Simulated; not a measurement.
Consider this model of amorphous B32N32Ru. The frame is taken from the quench, at a set temperature of 300 K (mean kinetic temperature of the stretch 438 K), run with the CHGNet potential and a short-range wall. N atoms were pushed apart under 1.9 Å during the dynamics, to hinder bonds among them. The volume is set by the preparation, not predicted. It is a model cell: composition and starting density were chosen by hand, and all elements were melted together. The stretch lasted under a few ps.

```xyz
65
Lattice="8.7513 0.0000 0.0000 0.0000 8.7513 0.0000 0.0000 0.0000 8.7513" Properties=species:S:1:pos:R:3 pbc="T T T"
B      3.4014     3.7662     7.4684
B      5.2849     2.7715     3.0749
B      6.4972     5.5952     6.4538
B      7.5236     7.5193     5.2057
B      0.0066     0.3761     3.8404
B      7.9434     7.0114     2.7951
B      7.3012     0.8249     7.3284
B      2.8319     7.5419     5.7832
B      1.9562     5.5076     6.9843
B      7.7223     3.8560     1.1025
B      1.6705     0.9677     6.3495
B      3.9278     2.9607     5.2168
B      3.5393     5.4513     4.8379
B      1.8710     7.8104     8.0343
B      5.7980     0.3698     2.1456
B      7.1501     1.3213     5.4465
B      6.1280     5.5369     4.1849
B      6.3900     4.8552     2.3692
B      5.3668     7.3785     0.4000
B      7.6452     8.4099     0.7856
B      1.4374     2.7914     6.5095
B      4.7296     4.0623     0.9661
B      0.7430     3.5646     1.9805
B      1.5242     1.9243     3.7034
B      5.7258     3.1252     6.8267
B      0.7353     0.8541     8.5463
B      7.3455     2.2845     2.9280
B      3.1298     3.5910     3.0448
B      0.6673     5.9843     0.5361
B      4.2613     0.6061     4.1571
B      4.5610     7.5839     4.0605
B      1.0665     8.5391     1.7847
N      6.6405     2.0413     6.6696
N      0.2635     4.7218     1.0144
N      7.8449     1.6361     4.2330
N      7.1152     6.1816     5.3773
N      1.6685     1.9104     5.1513
N      1.2428     1.7090     7.4860
N      3.7251     8.4135     4.9820
N      8.6339     7.5272     1.5509
N      1.7739     3.1827     2.8381
N      4.7916     8.6244     3.0251
N      6.9573     6.0537     2.9121
N      8.2636     2.8696     2.0563
N      8.1714     7.8354     3.9658
N      1.8558     4.0176     7.0896
N      1.6700     8.7094     0.4814
N      4.7065     6.2034     4.2647
N      2.1228     8.3898     6.7326
N      4.2407     2.9648     6.5785
N      4.0404     4.4877     8.5448
N      7.3724     8.6989     6.1378
N      6.1553     4.3860     6.9478
N      1.1299     0.6194     2.9808
N      1.3639     6.3811     8.1072
N      2.7247     6.0829     5.9257
N      4.5406     1.9959     4.3460
N      3.3423     4.1163     4.4572
N      4.3020     3.4627     2.1247
N      6.1518     4.0631     3.6009
N      6.2109     8.2885     0.9668
N      6.3133     4.2438     1.0252
N      8.0584     0.6332     8.6274
N      6.1657     1.7015     2.3567
Ru     4.9563     6.0474     7.8384
```

Method: PBE, scalar-relativistic without spin-orbit coupling (plane waves to 420 eV, PAW). Sampling: one k-point at (1/4, 1/4, 1/4); Fermi-Dirac width 0.01 eV; collinear spin, started from moments on atoms; no Hubbard U, moments started parallel, and no other order was tried (at the end a net moment of 0.0 μB, with unpaired spins of both signs, a broken-symmetry state; no other order was tried).

What static pressure (without the ions' kinetic part) does the frame have on this sampling and cutoff?

-0.11 GPa

Which atoms bear the largest forces, and how large is the r.m.s. force component?

N39 (5.83 eV/Å along [-0.31, -0.92, 0.25]), B30 (4.81 eV/Å along [0.23, 0.96, -0.17]), N53 (4.11 eV/Å along [0.22, 0.97, 0.10]), N59 (3.66 eV/Å along [-0.89, -0.16, 0.42]), N50 (3.30 eV/Å along [-0.27, 0.32, 0.91]), B8 (3.19 eV/Å along [0.26, 0.94, 0.23]), N46 (3.10 eV/Å along [0.85, 0.52, 0.09]), N33 (3.03 eV/Å along [0.51, -0.86, 0.00]). The r.m.s. component is 1.23 eV/Å.
